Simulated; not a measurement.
**A computed series for CdIn2Te4: response to strain**

The parent structure is CdIn₂Te₄ (space group I-4, No. 82).

```
CdIn2Te4
1.0
   -3.11691     3.11691     6.20999
    3.11691    -3.11691     6.20999
    3.11691     3.11691    -6.20999
Cd In Te
1 2 4
Direct
  0.00000   0.00000   0.00000
  0.50000   0.50000   0.00000
  0.75000   0.25000   0.50000
  0.36157   0.41904   0.50245
  0.58096   0.08341   0.94253
  0.91659   0.85912   0.49755
  0.14088   0.63843   0.05747
```

Cartesian axes are those of the cell as printed.

Strains are applied to the cell and any free atomic positions relax; under biaxial strain the out-of-plane vector relaxes too.

Level of theory: PBEsol/PAW, no spin-orbit coupling.

| biaxial strain, plane normal [001], relaxed out of plane (%) | out-of-plane strain (%) |
|---|---|
| 0 | 0.00 |
| 0.75 | -0.79 |
| 1.5 | ? |
| 2.25 | -2.44 |
| 3 | -3.29 |

**Question.** Fit ε⊥ = −νε + γε² (strains in %) to the rows shown and predict the withheld row.

**Answer.** Least squares on the printed values gives ν = 1.04 (the biaxial Poisson response) and γ = -0.018 (largest residual 0.00 %); this predicts -1.60 %, and the run gives -1.60 %, in agreement.

Stability against distortions was not tested.
